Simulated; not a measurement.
Element substitutions in ZnAu

Take ZnAu in the CsCl type structure (space group Pm-3m, No. 221) as the base.

```
CELL_PARAMETERS angstrom
      3.18677     0.00000     0.00000
      0.00000     3.18677     0.00000
      0.00000     0.00000     3.18677
ATOMIC_POSITIONS crystal
  Zn 0.50000 0.50000 0.50000
  Au 0.00000 0.00000 0.00000
```

Each row replaces one element on all its sites; cell and atoms are relaxed.

Levels (PAW): PBE (420 eV, no spin-orbit coupling); PBEsol (420 eV, scalar-relativistic without spin-orbit coupling).

The base cell above is that of PBE; each level relaxes its own structures.

```
case     volume per atom, PBE  volume per atom, PBEsol
-------  --------------------  -----------------------
Au → Cu              13.02 Å³                 12.30 Å³
Zn → Ge              18.86 Å³                 17.85 Å³
Au → P               15.64 Å³                 14.87 Å³
```

PBE lies above PBEsol in every row, by 0.72 Å³ to 1.00 Å³. They put the cases in the same order.

Stability against distortions was not tested. As relaxed here, AuGe and ZnP are hypothetical phases, not in the database extracts checked. All final runs are without spin polarisation. An odd electron count without spin: ZnCu, ZnAu, AuGe and ZnP.
